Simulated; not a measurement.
Abridged output:

```
Pseudopotential: Ni, paw, valence charge 18
Pseudopotential: C, paw, valence charge 4
Crystal: 3 atoms, lattice volume = 24.497 Å³
Basis set: ecut = 420 eV, 497 PW (Γ), exchange–correlation on 48×48×48 points (8 copies of the dense FFT grid, shifted against one another)
Bands: 17, of which v1, the nominal top of the filled ones, is band 13 counted from 1 (12 counted from 0)
Symmetry: 8 space group operations
k-points: 621 of 4096
Functional: x = pbesol(κ = 0.804, μ = 0.12345679012345678), c = pbesol(β = 0.046)
SCF iter   1: F=—  HF=-6295.481285 eV  |F-HF|=—  |Δ(HF+E_count)|=         —  Δρ=2.08e-2  dr2=6.16e-2  ethr=1.77e-3  ⟨swp⟩=4.9  Hψ=44122  notcnv=0
SCF iter   2: F=—  HF=-6295.472127 eV  |F-HF|=—  |Δ(HF+E_count)|=   9.16e-3  Δρ=6.91e-3  dr2=8.29e-3  ethr=2.37e-4  ⟨swp⟩=2.1  Hψ=18204  notcnv=0  defer=3
SCF 1 converged in 7 iterations: F = -6295.470039 eV  dr2 = 5.72e-11
SCF converged after 7 iterations
Free energy (F): -6295.470039 eV
Internal energy: -6295.461466 eV  (E = F + TS)
E sigma→0 (E₀):  -6295.465753 eV
Entropy (-TS):   -0.008573 eV (-2.858 meV/atom)
Fermi energy:    13.691798 eV
--- Forces (eV/Å), atoms counted from 1 ---
  atom   1  Ni     0.00000000     0.00000000     0.00000000
  atom   2  C      0.00000000    -0.00012812     0.00000000
  atom   3  C      0.00000000     0.00012812     0.00000000
--- Stress (GPa, compression-positive) ---
        0.009492       0.000000       0.000000
        0.000000      -0.003948       0.000000
        0.000000       0.000000      -0.008028
  P = ⅓ Tr σ = -0.0008 GPa (-0.008 kbar)
```

### Question
What was computed, and what are the main results?

### Answer
NiC2, 3 atoms in the cell, with PBEsol, no spin-orbit coupling. The last SCF converged to F = -6295.470039 eV, or -2098.4900 eV per atom, at a pressure of 0.00 GPa. The total energy compares only with runs of the same code, potentials and settings.

No phonon test of stability was made. Seeded moments were not kept for S → C. The final runs are not spin-polarised. The cell was made from NiS2 by this change: S → C; the result is a hypothetical phase, not in the database extracts checked. NiC2 (to Immm) changed shape or symmetry markedly on relaxing and may have left the parent's structure type.
